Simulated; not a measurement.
Worked example: zone-centre phonon calculation of TiPbO3 (P4mm, 5 atoms in the cell).

Method of the run: PBE, PAW files (plane waves).

```xyz
5
Lattice="3.8198 0.0000 0.0000 0.0000 3.8198 0.0000 0.0000 0.0000 4.2199" Properties=species:S:1:pos:R:3 pbc="T T T"
Ti     1.9099     1.9099     2.4581
Pb     0.0000     0.0000     0.5215
O      0.0000     1.9099     2.0853
O      1.9099     0.0000     2.0853
O      1.9099     1.9099     4.2021
```

Reference input (self-consistent single point, DFT, PBE, plane waves, PAW files): kpoints.mp_grid.grid = 7 7 6; hamiltonian.xc = pbe; hamiltonian.pseudopotentials = {kind: paw} (the program's default PAW files); scf.occupations.method = fixed. This run's input differs from it in these lines:

```diff
@@ -18,6 +18,6 @@
   occupations: { method: fixed }
-output:
-  forces: true
-  eigenvalues: true
-  stress: true
+phonons:
+  method: dfpt
+  dielectric: true
+  rigid_motions: translations
```

The program printed (abridged):

```
SCF iter   1: F=—  HF=-16115.721432 eV  |F-HF|=—  |Δ(HF+E_count)|=         —  Δρ=6.29e-2  dr2=3.73e0  ethr=3.10e-3  ⟨swp⟩=4.2  Hψ=13243  notcnv=0  defer=280
all-band conjugate gradients solve this SCF's bands
preconditioner: auto → Resta (q_TF=auto, 2.580 Å⁻¹)
SCF iter   2: F=—  HF=-16114.952306 eV  |F-HF|=—  |Δ(HF+E_count)|=   7.69e-1  Δρ=3.36e-2  dr2=8.56e-1  ethr=3.10e-3  ⟨swp⟩=2.3  Hψ=7626  notcnv=0  defer=216
   [... lines left out ...]
SCF iter  10: F=—  HF=-16114.776626 eV  |F-HF|=—  |Δ(HF+E_count)|=   2.88e-8  Δρ=4.55e-6  dr2=1.99e-8  ethr=1.59e-9  ⟨swp⟩=2.3  Hψ=5512  notcnv=0  defer=210
SCF iter  11: F=—  HF=-16114.776626 eV  |F-HF|=—  |Δ(HF+E_count)|=   2.12e-9  Δρ=1.65e-6  dr2=1.84e-9  ethr=4.52e-11  ⟨swp⟩=2.1  Hψ=6016  notcnv=0  defer=210
SCF iter  12: F=—  HF=-16114.776626 eV  |F-HF|=—  |Δ(HF+E_count)|=  5.53e-10  Δρ=1.40e-6  dr2=1.23e-9  ethr=4.18e-12  ⟨swp⟩=2.0  Hψ=6272  notcnv=0  defer=210
SCF iter  13: F=-16114.776626 eV  HF=-16114.776626 eV  |F-HF|=7.28e-12  |Δ(HF+E_count)|=  1.40e-10  Δρ=2.31e-7  dr2=2.95e-11  ethr=1.00e-12  ⟨swp⟩=11.9  Hψ=27958  notcnv=0
SCF 1 converged in 13 iterations: F = -16114.776626 eV  dr2 = 2.95e-11
DFPT response loops at Γ: preconditioner auto → Resta (q_TF=auto, 2.580 Å⁻¹)  ε∞=5.6 (no band partly filled) …
── the response to a field inside a basis, on 8×8×6 k-points: an SCF that follows is theirs, and a resumed run solves both again ──
Crystal: 5 atoms, lattice volume = 61.572 Å³
Bands: 23, of which v1, the nominal top of the filled ones, is band 22 counted from 1 (21 counted from 0)
k-points: 30 of 384 (time reversal used)
Initial density: handed on by an earlier stage of this run
Initial wavefunctions: pseudopotential atomic-orbital guess (no wavefunctions were taken with the density)
Eigensolver: Dense (30 Hₖ)
   [... lines left out ...]
WARN: field response: ε∞ stands inside a basis, on 8×8×6 points …
Free energy (F): -16114.776626 eV
Fermi energy:    10.849865 eV
   [... lines left out ...]
        119.53      1             7.8251
        140.43      1             0.1381
        172.24      1             6.0520
   [... 9 lines left out ...]
  optical modes at Γ + LO–TO along q̂ = [0.0000, 0.0000, 1.0000]:
      ω (cm⁻¹)  modes    IR ((D/Å)²/amu)
        119.53      2            15.6501
        208.44      1             1.0374
        236.96      2            84.4487
   [... 5 lines left out ...]
```

The ground state converged in 13 iterations; with the second SCF, for the field response, the run took 17 in all.

Summary of the result:
| Item | Result |
|---|---|
| Free energy E − TS (on the zero of these files) | -16114.7766 eV |
| Top of the valence band (on the code's own zero) | 10.85 eV |
| Gap on the k-point mesh | 1.88 eV |
| Zone-centre frequencies (cm⁻¹; negative means imaginary) | 0, 0, 0, 120, 120, 172, 237, 237, 283, 283, 289, 373, 551, 551, 728 |
| ε∞, from the field response on 8×8×6 k-points, with an estimated error of 0.03 (xx, yy, zz) | 7.02, 7.02, 6.51 |
| Born charges from the same response (mean of the diagonal, e) | Ti 5.70, Pb 3.64, O -3.26, O -3.26, O -2.82 |

The starting cell comes from a database of computed structures (which also holds hypothetical and non-ambient phases and stackings), without a prior relaxation at this level. Its lattice was rescaled by a random factor within 2.5 % of one. At this level the cell is under a pressure of about 12 GPa and forces of up to 0.63 eV/Å remain on the atoms, so the frequencies are not those of the relaxed crystal. Spin-orbit coupling is off. The frequencies listed for the zone centre hold no LO-TO term.

Cost on one core of a shared machine: roughly 5 min.

Keys are those of the program.
